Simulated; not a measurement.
A relaxation of the atoms of a (001) slab of TiC (cut from a parent of space group no. 225; 8 atoms in the cell) with the program.

Computed with PBE, harder PAW files (source: dft) (plane waves).

The change in words: atoms moved at random; relax: default → atoms; relax.f_tol: default → 0.03 eV/Å. Reference geometry:
```
CELL_PARAMETERS angstrom
      3.06279     0.00000     0.00000
     -3.06279     3.06279     0.00000
      0.00000     0.00000    20.49720
ATOMIC_POSITIONS crystal
  C  0.99139 0.49598 0.44755
  C  0.01851 0.00330 0.34031
  C  0.02095 0.51426 0.65674
  C  0.99521 0.00083 0.55308
  Ti 0.04525 0.00638 0.44710
  Ti 0.00186 0.50735 0.34106
  Ti 0.94500 0.97182 0.65908
  Ti 0.98184 0.50007 0.55508
```

Reference input (self-consistent single point, DFT, PBE, plane waves, harder PAW files (source: dft)): basis.ecutwfc = 60.3 Ry; kpoints.mp_grid.grid = 8 6 1; hamiltonian.xc = pbe; hamiltonian.pseudopotentials = {kind: paw, source: dft}; scf.occupations.method = methfessel_paxton; scf.occupations.width = 0.0147 Ry; efield.axis = 3; efield.dipole_correction = true. This run's input differs from it in these lines:

Input:
```diff
@@ -7,10 +7,10 @@
   atoms:
-    - { symbol: C, position: [-0.00860900, 0.49598000, 0.44755000] }
-    - { symbol: C, position: [0.01850600, 0.00330000, 0.34031500] }
-    - { symbol: C, position: [0.02095100, 0.51426500, 0.65673600] }
-    - { symbol: C, position: [-0.00479200, 0.00083100, 0.55308200] }
-    - { symbol: Ti, position: [0.04524900, 0.00638400, 0.44710500] }
-    - { symbol: Ti, position: [0.00186100, 0.50734600, 0.34106000] }
-    - { symbol: Ti, position: [-0.05500300, -0.02817700, 0.65908100] }
-    - { symbol: Ti, position: [-0.01816400, 0.50007100, 0.55508000] }
+    - { symbol: C, position: [0.00222000, 0.52156700, 0.44674300] }
+    - { symbol: C, position: [0.02183900, -0.00046400, 0.34186200] }
+    - { symbol: C, position: [0.01057800, 0.51653000, 0.65858600] }
+    - { symbol: C, position: [-0.01819100, -0.02870500, 0.54957700] }
+    - { symbol: Ti, position: [0.05514200, 0.02281700, 0.44627400] }
+    - { symbol: Ti, position: [0.04354000, 0.52294300, 0.33865500] }
+    - { symbol: Ti, position: [-0.06314600, -0.02558900, 0.65647100] }
+    - { symbol: Ti, position: [-0.05198300, 0.47090100, 0.56184200] }
 basis:
@@ -27,2 +27,4 @@
   occupations: { method: methfessel_paxton, width: 0.0147 Ry }
+relax:
+  f_tol: 0.03
 output:
```

Log, with long lists cut:

```
   [... SCF lines of the steps left out ...]
relax step   1: F+E_penalty+E_count = -11006.45311936 eV  Δ(F+E_penalty+E_count) = +0.000e0 eV  max|allowed force component| = 3.864e0 eV/Å  Δτ_max = 0.0000 Å  (10 SCF iters, dr2 threshold 2.25e-5 eV, accepted)
relax step   2: F+E_penalty+E_count = -11007.22121563 eV  Δ(F+E_penalty+E_count) = -7.681e-1 eV  max|allowed force component| = 1.395e0 eV/Å  Δτ_max = 0.1954 Å  (7 SCF iters, dr2 threshold 1.00e-4 eV, accepted)
relax step   3: F+E_penalty+E_count = -11007.47863938 eV  Δ(F+E_penalty+E_count) = -2.574e-1 eV  max|allowed force component| = 1.783e-1 eV/Å  Δτ_max = 0.1049 Å  (6 SCF iters, dr2 threshold 1.00e-4 eV, accepted)
relax step   4: F+E_penalty+E_count = -11007.48149988 eV  Δ(F+E_penalty+E_count) = -2.861e-3 eV  max|allowed force component| = 3.483e-2 eV/Å  Δτ_max = 0.0113 Å  (8 SCF iters, dr2 threshold 1.99e-6 eV, accepted)
relax step   5: F+E_penalty+E_count = -11007.48161203 eV  Δ(F+E_penalty+E_count) = -1.121e-4 eV  max|allowed force component| = 1.620e-3 eV/Å  Δτ_max = 0.0023 Å  (5 SCF iters, accepted)
Stability not checked (fill_not_monotonic)
Free energy (F): -11007.481612 eV
Internal energy: -11007.482680 eV  (E = F + TS)
E sigma→0 (E₀):  -11007.481879 eV
Entropy (-TS):   0.001068 eV (0.134 meV/atom)
Fermi energy:    3.599102 eV
Dipole field:    D = 0.000000 V/Å  (p = 0.000000 e·Å, saw-weighted, corrected)
Work function:   Φ+ = 4.4384 eV   Φ− = 4.4384 eV
Levels:          The Fermi level and band energies are counted from a zero that moves with the ramp; work functions are not
--- Forces (eV/Å), atoms counted from 1 ---
  atom   1  C     -0.00030965    -0.00030417    -0.00161506
   [... lines left out ...]
    - { symbol: Ti, position: [4.405412014488767e-5, 2.5684751828206743e-5, 0.4479603101752819] }
    - { symbol: Ti, position: [5.010418294959518e-5, 0.5000302378413702, 0.345623715435266] }
    - { symbol: Ti, position: [-3.678617274749997e-5, -2.7961671801843913e-5, 0.6543786377349581] }
    - { symbol: Ti, position: [2.9099684198341524e-5, 0.5000161712059144, 0.5520422310290574] }
```

The run converged. 

Summary of the result:
Free energy E − TS (on the zero of these files): -11007.4816 eV
Fermi level (on the code's own zero): 3.60 eV
Largest force (vector length): 0.002 eV/Å
Relaxation steps: 5

The starting cell comes from a database of computed structures (which also holds hypothetical and non-ambient phases and stackings), without a prior relaxation at this level. The slab is cut from that crystal, and its faces start unrelaxed. Its atoms were displaced at random. For this run, on top of that: atoms moved at random. Spin polarisation is off.

Cost on one core of a shared machine: roughly 3 min.
